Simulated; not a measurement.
For TeO₂ (Pbca, No. 61), PBEsol (plane waves, PAW) gives:

```
Quantity                 Value
---------------  -------------
volume per atom  15.17 Å³/atom
bulk modulus B0       32.2 GPa
cohesive energy   4.26 eV/atom
band gap               2.07 eV
```

**Question.** What does r²SCAN (plane waves, PAW) give for the same quantities?

**Answer.** 
- equilibrium volume per atom: 15.93 Å³/atom (goes up by 5.0 %)
- bulk modulus: 25.1 GPa (shrinks by 22 %)
- cohesive energy: 3.71 eV/atom (drops by 0.55 eV/atom)
- band gap: 2.70 eV (goes up by 0.63 eV)

For comparison: equilibrium volume per atom 15.36 Å³/atom (measured, temperature not stated, not corrected to a static lattice, from a published cell, temperature and pressure not stated; literature value).

Changes are worked out from the printed values.

Unless a cell is named, each level is at its own relaxed cell (PBEsol 15.17, r²SCAN 15.93 Å³/atom).

Levels without +SOC leave out spin–orbit coupling, which shifts energies and cells of such heavy elements.

Levels without +SOC have no spin–orbit coupling; where heavier elements are present it shifts gaps, mostly down, and can invert bands. Density-functional gaps are differences of (generalised) Kohn–Sham levels.

The program's density-functional and Hartree–Fock values are scalar-relativistic unless marked +SOC, with PAW data made under PBE.
